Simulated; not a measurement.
Starting structure for H2O on the (000-1) surface of 4H silicon carbide (H on every top atom; a constructed slab, bottom: 1 H on 1 bottom sites), one in a cell of 33 Å², started at the site 'hollow H-H-H over Si at depth 1.7 Å'.

```xyz
43
Lattice="6.1882 0.0000 0.0000 -3.0941 5.3591 0.0000 0.0000 0.0000 30.0000" Properties=species:S:1:pos:R:3 pbc="T T T"
Si     1.5470     0.8932    11.0627
Si     0.0000     3.5727    11.0627
Si     4.6411     0.8932    11.0627
Si     3.0941     3.5727    11.0627
C      0.0000     0.0000    11.6969
C     -1.5470     2.6796    11.6969
C      3.0941     0.0000    11.6969
C      1.5470     2.6796    11.6969
Si     0.0000     0.0000    13.5908
Si    -1.5470     2.6796    13.5908
Si     3.0941     0.0000    13.5908
Si     1.5470     2.6796    13.5908
C      0.0000     1.7864    14.2214
C     -1.5470     4.4659    14.2214
C      3.0941     1.7864    14.2214
C      1.5470     4.4659    14.2214
Si     0.0000     1.7864    16.1229
Si    -1.5470     4.4659    16.1229
Si     3.0941     1.7864    16.1229
Si     1.5470     4.4659    16.1229
C      0.0000     0.0000    16.7613
C     -1.5470     2.6796    16.7613
C      3.0941     0.0000    16.7613
C      1.5470     2.6796    16.7613
Si     0.0000     0.0000    18.6561
Si    -1.5470     2.6796    18.6561
Si     3.0941     0.0000    18.6561
Si     1.5470     2.6796    18.6561
C      1.5470     0.8932    19.2525
C      0.0000     3.5727    19.2525
C      4.6411     0.8932    19.2525
C      3.0941     3.5727    19.2525
H      1.5470     0.8932     9.5626
H      0.0000     3.5727     9.5626
H      4.6411     0.8932     9.5626
H      3.0941     3.5727     9.5626
H      1.5470     0.8932    20.3584
H      0.0000     3.5727    20.3584
H      4.6411     0.8932    20.3584
H      3.0941     3.5727    20.3584
O      0.0000     0.0000    21.1384
H      0.6000     0.7700    21.2884
H      0.6000    -0.7700    21.2884
```

Level of theory: PBE (plane waves to 420 eV, PAW).

Slab: 43 atoms, 10.8 Å thick at the start with caps and adatoms under the adsorbate (thin: gaps and levels are the slab's own); k 4x4x1, smearing 0.01 eV, dipole-corrected; 20 atoms held, the rest relaxed; no symmetry held; no spin, no spin-orbit, no U, no dispersion correction. Held atoms (counted from 1): 1, 2, 3, 4, 5, 6, 7, 8, 9, 10, 11, 12, 13, 14, 15, 16, 33, 34, 35, 36.

Task: Which atoms move most when this structure relaxes, how far, and what energy is gained?

Result: the energy falls by 1.59 eV. At the end no host atom lies within bonding distance. In PBE it is, or lies within 0.03 eV of, the lowest of the starts that converged. Moves over a fifth of the largest (Å, atoms counted from 1):

```csv
atom,Δx,Δy,Δz
H42,-0.35,0.01,2.20
O41,-0.29,0.20,1.81
H43,-0.27,0.58,1.03
```

Path of the relaxation:

| step | E − E_final (eV) |
|---|---|
| 1 | 1.589 |
| 4 | 0.384 |
| 7 | 0.081 |
| 10 | 0.025 |
| 14 | 0.011 |
| 19 | 0.004 |
| 23 | 0.001 |
| 26 | 0.000 |
